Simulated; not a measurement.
Checking a run of the unnamed code on a sheet of SnSe2 (3 atoms in the cell). The aim is a self-consistent single point with DFT, PBE, plane waves, PAW files.

Cell that was meant: a = 3.8121 Å, b = 3.8121 Å, c = 17.0997 Å, α = 90.00°, β = 90.00°, γ = 120.00°.

Part of the input:

Unnamed-code input:
```yaml
    - { symbol: Se, position: [0.666667, 0.333333, 0.409363] }
basis:
  ecutwfc: 420.0 eV
  ecutrho_ratio: 1
kpoints:
  mp_grid:
    grid: [7, 7, 1]
```

Log, with long lists cut:

```
   [... lines left out ...]
Symmetry: 12 space group operations
Space group: P-3m1 (ITA 164), of the structure as read, at distance tolerance 6.0e-5 Å
k-points: 8 of 49
Initial density: superposition of atomic densities (neutral atoms: chi_scale 0, normalization atom)
Initial wavefunctions: pseudopotential atomic-orbital guess
Eigensolver: davidson
Functional: x = pbe(κ = 0.804, μ = 0.2195149727645171), c = pbe(β = 0.06672455060314922)
iter 1 solved again at ethr=2.21e-3 eV; its pass at ethr=3.10e-3 eV (dr2=1.02e0 eV) is discarded
SCF iter   1: F=—  HF=-16970.319786 eV  |F-HF|=—  |Δ(HF+E_count)|=         —  Δρ=1.81e-2  dr2=1.02e0  ethr=2.21e-3  ⟨swp⟩=1.0  Hψ=1390  notcnv=0
all-band conjugate gradients solve this SCF's bands
preconditioner: auto → Resta (q_TF=auto, 2.110 Å⁻¹)
SCF iter   2: F=—  HF=-16970.049605 eV  |F-HF|=—  |Δ(HF+E_count)|=   2.70e-1  Δρ=8.13e-3  dr2=1.26e-1  ethr=2.21e-3  ⟨swp⟩=3.0  Hψ=366  notcnv=0
   [... lines left out ...]
SCF iter   6: F=—  HF=-16970.048430 eV  |F-HF|=—  |Δ(HF+E_count)|=   1.02e-4  Δρ=5.35e-5  dr2=3.12e-6  ethr=6.02e-8  ⟨swp⟩=2.5  Hψ=430  notcnv=0  defer=4
SCF iter   7: F=—  HF=-16970.048453 eV  |F-HF|=—  |Δ(HF+E_count)|=   2.31e-5  Δρ=1.51e-5  dr2=2.09e-7  ethr=6.79e-9  ⟨swp⟩=2.5  Hψ=424  notcnv=0  defer=4
SCF iter   8: F=-16970.048455 eV  HF=-16970.048455 eV  |F-HF|=3.94e-8  |Δ(HF+E_count)|=   2.11e-6  Δρ=2.26e-6  dr2=2.54e-9  ethr=2.17e-10  ⟨swp⟩=10.9  Hψ=1168  notcnv=0
SCF 1 converged in 8 iterations: F = -16970.048455 eV  dr2 = 2.54e-9
Free energy (F): -16970.048455 eV
Internal energy: -16970.036935 eV  (E = F + TS)
E sigma→0 (E₀):  -16970.042695 eV
Entropy (-TS):   -0.011520 eV (-3.840 meV/atom)
Fermi energy:    -0.559075 eV
--- Forces (eV/Å), atoms counted from 1 ---
  atom   1  Sn     0.00000000    -0.00000000     0.00000000
  atom   2  Se    -0.00000000     0.00000000    -0.51281894
  atom   3  Se     0.00000000    -0.00000000     0.51281894
--- Stress (GPa, compression-positive) ---
       17.828465      -0.000000       0.000000
       -0.000000      17.828465      -0.000000
        0.000000      -0.000000      16.863489
  P = ⅓ Tr σ = 17.5068 GPa (175.068 kbar)
  The stress holds the Pulay correction, which leaves out the density cutoff's part. Without it, at fixed plane waves, as pw.x and ABINIT print it …
   [... lines left out ...]
```

Q: Is this run sound? If not, what is wrong?

A: The run is not sound. The fault is a density cutoff or grid that is too coarse. The charge density holds wave vectors up to twice those of the orbitals (four times the energy cutoff), and augmentation charges need more still. To fix it, restore the density cutoff. The run converged in 8 iterations without an error; against the sound input the free energy falls by 2.21 eV/atom, the forces on the Se atoms reverse, from 0.636 eV/Å away from the Sn layer to 0.513 eV/Å towards it, and the gap on the mesh moves little (1.004 to 1.001 eV). The full log also holds (shortened here): “WARN basis.ecutrho_ratio = 1 (ecutrho = 420 eV) is below the records' recommended cutoff”.

The sound input it was made from differs as follows (other fixes are possible):
```diff
-  ecutrho_ratio: 1
```

With that input, the run converged in 8 iterations: free energy E − TS (on the zero of these files) -16963.4291 eV; gap on the k-point mesh 1.00 eV; pressure averaged over the cell with its vacuum 1.36 GPa; largest force (vector length) 0.636 eV/Å (DFT, PBE, plane waves, PAW files).

On the sound input: the starting cell was generated: these elements placed on a structure prototype, without a prior relaxation; it need not be a known phase or ordering of this composition. Its lattice was rescaled in the plane by a random factor within 2.5 % of one.
